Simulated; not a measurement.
Consider ScCo in the CsCl type structure (space group Pm-3m, No. 221; a = 3.072 Å; non-magnetic).

Calculations: PBEsol, PAW, 420 eV (without spin-orbit coupling).

Before the change:

```
Quantity               Value
-------------------  -------
Lattice parameter a  3.072 Å
Band gap                zero
```

The change: cell and atoms relaxed at a pressure of 1.5 GPa.

Q: How does this affect the lattice parameter a?

A: The lattice parameter a decreases by 0.0112 Å, from 3.072 Å to 3.060 Å.

Q: Estimate the effect on the band gap.

A: The band gap is still zero.

Load acts through the strain it causes; cell and atoms are relaxed under it. Stability against distortions was not tested. Seeded moments were not kept for the base. The final runs are not spin-polarised.
